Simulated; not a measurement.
# KCl under a change: biaxial strain +1.67 %, plane normal [111], relaxed out of plane

Base system: KCl in the rock salt structure (space group Fm-3m, No. 225; a = 6.3814 Å). Axes: x, y, z lie along the cube axes.

One thing is altered: tensile biaxial strain of 1.67 % in the plane normal to [111], as in epitaxy on a mismatched substrate; the out-of-plane cell vector and the atoms relax.

Computed with PBE/PAW, spin-orbit coupling left out. Γ-centred 9×9×9 mesh, Fermi–Dirac width 0.05 eV.

The volume per atom goes up by 0.56 Å³ (32.48 Å³ → 33.04 Å³) and the space group becomes R-3m (No. 166) (base: Fm-3m (No. 225)). The shortest interatomic distance rises by 0.0359 bohr to 6.065 bohr and the energy grows by 1.4 meV/atom. The pressure (mean of the normal stresses, compression positive) goes from zero to -0.27 GPa and the band gap falls by 0.10 eV, from 5.05 eV to 4.95 eV. The gap character remains direct at Γ and the electron mass goes from 0.45 mₑ (at Γ) to 0.46 mₑ (at Γ). The valence-band top at Γ (three highest levels, from the VBM) changes from 0.00, 0.00, 0.00 eV to 0.00, -0.06, -0.06 eV and the out-of-plane strain comes out as -1.59 %. The ratio −ε⊥/ε∥ comes out as 0.95 and the mean in-plane stress (compression positive) amounts to -0.4 GPa.

Cost of the whole job for the changed cell (relaxation, final SCF and bands): around 10 core-seconds (rough).

Effective masses come from finite differences of ±0.01 Å⁻¹. Whether these cells are dynamically stable was not tested. Labels are those of the standard path for the cell's own space group.
